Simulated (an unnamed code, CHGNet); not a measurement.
For SnS₂ (P6₃mc, No. 186; cell taken from a computed entry), the machine-learned potential CHGNet 0.3.0 (trained on PBE and PBE+U data) gives:

| Property | Value |
|---|---|
| equilibrium lattice constant a | 3.727 Å |
| lattice parameter c | 12.751 Å |

**Question.** What does PBE-D3(BJ) in the unnamed code (plane waves, PAW) give for the same quantities?

**Answer.** 
- lattice constant a: 3.668 Å (drops by 1.6 %)
- lattice parameter c: 11.651 Å (decreases by 8.6 %)

Changes are worked out from the printed values.

Unless a cell is named, each level is at its own relaxed cell (CHGNet 0.3.0 25.57, PBE-D3(BJ) 22.63 Å³/atom).

Caveats: the relaxation could not lower the start's symmetry, so the cell can be a saddle point above a distorted one (CHGNet 0.3.0, PBE-D3(BJ)). The unnamed code's density-functional and Hartree–Fock values are scalar-relativistic unless marked +SOC, with PAW data made under PBE.

The unnamed code is a first-principles code.
